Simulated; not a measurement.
# (Ge)n/(CuI)m (110) superlattices, zinc blende type

Atoms and period relaxed at a fixed in-plane lattice; gaps on the mesh and listed points. Materials are held in the type named, stable or not.

Calculation: PBE (plane waves to 420 eV, PAW). Spin–orbit coupling is left out; PBE gaps are too small against experiment; with elements this heavy it can move edges by tenths of an eV.

| n/m | in-plane lattice | period (Å) | PBE gap (eV) |
|---|---|---|---|
| 3/5 | CuI | 16.99 | 0.00 |
| 6/2 | CuI | 16.43 | 0.00 |
| 7/7 | CuI | 29.19 | 0.00 |
| 2/2 | Ge | 8.74 | 0.28 |
| 5/1 | Ge | 12.67 | 0.00 |
